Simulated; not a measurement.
## Ti vacancy + Si vacancy (TiSi2 (Fddd) host)

The numbers are results of PBE, PAW (plane waves to 420 eV), not measurements. Set-up: 48-site cell; 4×5×4 shifted k-points; start: the Ti site; Si 2.75 Å away; no Hubbard U; not converged in cell size; relaxed from one start, so a lower configuration may exist; flagged in the runs: a host that isn't quite at rest in this cell.

Neighbours after relaxation, in Å: of the emptied Ti site: Si 2.40, Si 2.43, Si 2.47, Si 2.50; of the emptied Si site: Ti 2.52, Ti 2.52, Si 2.53, Si 2.56, Si 2.57.

Formation energies E_f are those of the neutral cell. Chemical conditions: Si-rich (Δμ(Si) = 0.00 eV, Δμ(Ti) = -1.68 eV; only phases computed here count, gases as isolated molecules at 0 K); Ti-rich (Δμ(Si) = -0.13 eV, Δμ(Ti) = -1.42 eV, bounded by TiSi (Pnma); only phases computed here count, gases as isolated molecules at 0 K). Reference phases: Si: silicon, Ti: hcp Ti.

| charge | moment (μB) | largest move off a lattice site (Å) | E_f, Si-rich (eV) | E_f, Ti-rich (eV) |
|---|---|---|---|---|
| 0 | not spin-polarised | 0.17 | 4.32 | 4.45 |

Flagged in the runs: a host that isn't quite at rest in this cell.

All states together cost about 40 core-minutes (a rough figure).
